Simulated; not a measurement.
Take Ag in the fcc (Cu type) structure (space group Fm-3m, No. 225; a = 4.0538 Å; relaxed with 0.1 eV smearing) as the base. Axes: x, y, z lie along the cube axes.

Computed with PBEsol, no SOC.

Base values:

```
Quantity                         Value
-----------------------------  -------
Shortest interatomic distance  2.866 Å
```

Modification: compressive biaxial strain of 0.84 % in the plane normal to [001], as in epitaxy on a mismatched substrate; the out-of-plane cell vector and the atoms relax.

The shortest interatomic distance now lies in the strained plane, so it simply follows the imposed strain, from 2.866 Å to 2.842 Å.

Estimate the effect on the out-of-plane strain.

The out-of-plane strain comes out as +1.21 %.

What does the calculation give for the in-plane stress after the change?

The mean in-plane stress (compression positive) comes out as +0.9 GPa.

No phonon test of stability was made.
